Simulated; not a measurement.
Consider a 54-atom cell of (Al,Ga)N started in the zinc blende structure, site fractions Al 0.741, Ga 0.259, short-range order 0.00 in the first shell of the mixed sites (0 is random, a negative value favours unlike neighbours), space group P1 at the end. Its start:

```
CELL_PARAMETERS angstrom
      0.00002     6.65781     6.65779
      6.65784     0.00002     6.65779
      6.65785     6.65782     0.00001
ATOMIC_POSITIONS crystal
  Al 0.00184 0.99934 0.99995
  Al 0.00131 0.99973 0.33233
  Al 0.00120 0.99885 0.66654
  Al 0.99976 0.33317 0.00101
  Al 0.99937 0.33321 0.33220
  Ga 0.99909 0.33302 0.66799
  Al 0.00225 0.66563 0.99895
  Al 0.00121 0.66783 0.33218
  Al 0.00074 0.66703 0.66655
  Al 0.33168 0.99984 0.99998
  Ga 0.33095 0.00003 0.33375
  Al 0.33246 0.99797 0.66983
  Al 0.33219 0.33553 0.99820
  Ga 0.33352 0.33546 0.33215
  Al 0.33360 0.33403 0.66741
  Al 0.33311 0.66756 0.99910
  Al 0.33221 0.66674 0.33302
  Al 0.33254 0.66550 0.66895
  Ga 0.66715 0.00048 0.99908
  Ga 0.66839 0.99970 0.33293
  Ga 0.66639 0.99970 0.66705
  Al 0.66702 0.33502 0.99937
  Al 0.66729 0.33458 0.33224
  Al 0.66543 0.33478 0.66645
  Al 0.66653 0.66498 0.99999
  Ga 0.66739 0.66440 0.33427
  Al 0.66549 0.66600 0.66841
  N  0.08355 0.08316 0.08330
  N  0.07729 0.08519 0.41859
  N  0.08546 0.07665 0.75239
  N  0.08334 0.41672 0.08320
  N  0.07923 0.42086 0.41242
  N  0.08547 0.41895 0.75226
  N  0.08356 0.75000 0.08322
  N  0.08351 0.74996 0.41651
  N  0.08346 0.74985 0.75007
  N  0.41220 0.08773 0.07898
  N  0.41442 0.08128 0.42315
  N  0.41006 0.08545 0.75234
  N  0.41857 0.41926 0.07678
  N  0.41874 0.41898 0.41867
  N  0.41646 0.41674 0.75012
  N  0.41655 0.74991 0.08327
  N  0.41223 0.74568 0.42116
  N  0.41653 0.74996 0.75032
  N  0.75453 0.08760 0.07892
  N  0.75431 0.08743 0.41242
  N  0.75412 0.08748 0.74592
  N  0.74986 0.41690 0.08328
  N  0.75203 0.41063 0.41857
  N  0.74353 0.41891 0.75209
  N  0.75450 0.74552 0.07899
  N  0.75427 0.74574 0.42090
  N  0.75212 0.74338 0.75231
```

The mixing enthalpy is taken against the end members in the zinc blende type (which need not be the stable form of AlN and GaN), relaxed in the same cell and mesh.

All values below come from PBE (plane waves to 420 eV, PAW). Spin–orbit coupling is left out; PBE gaps are too small against experiment. Its k-point mesh 2×2×2 shifted by 0.5, 0.5, 0.5, Fermi–Dirac width 0.01 eV.

```
end member  weight  volume per atom (Å³)  PBE gap (eV)
----------  ------  --------------------  ------------
AlN          0.741                 10.67          3.31
GaN          0.259                 11.77          1.54
```

Q: Predict the alloy's volume, bond lengths, mixing enthalpy and gap.

A: 
* **volume per atom**: 10.94 Å³
* **Al–N bonds**: 1.909 Å on average, from 1.894 to 1.923 (80)
* **Ga–N bonds**: 1.962 Å on average, from 1.948 to 1.977 (28)
* **mixing enthalpy per site of the mixed sublattice**: 5 meV
* **departure of the mean lattice parameter from Vegard's line**: under 0.15 %, inside the noise of the relaxations
* **PBE gap over the mesh and listed points off it**: 3.17 eV
